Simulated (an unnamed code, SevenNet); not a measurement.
For LaOF (R-3m, No. 166, 6 atoms in the primitive cell; a and c are those of the hexagonal cell; start mp-8111), the machine-learned potential SevenNet-0 (trained on PBE and PBE+U data) gives:

- lattice parameter a = 4.062 Å
- lattice parameter c = 20.370 Å

Task: What does PBEsol (plane waves, PAW; the unnamed code) give for the same quantities?

Result: 
- lattice constant a: 4.013 Å (falls by 1.2 %)
- lattice parameter c: 20.067 Å (shrinks by 1.5 %)

Changes are worked out from the printed values.

Unless a cell is named, each level is at its own relaxed cell (SevenNet-0 16.17, PBEsol 15.55 Å³/atom).

Caveats: the relaxation could not lower the start's symmetry, so the cell can be a saddle point above a distorted one (SevenNet-0, PBEsol). The unnamed code's density-functional and Hartree–Fock values are scalar-relativistic unless marked +SOC, with PAW data made under PBE.

A start named mp-… is a Materials Project structure, which need not be a measured phase.
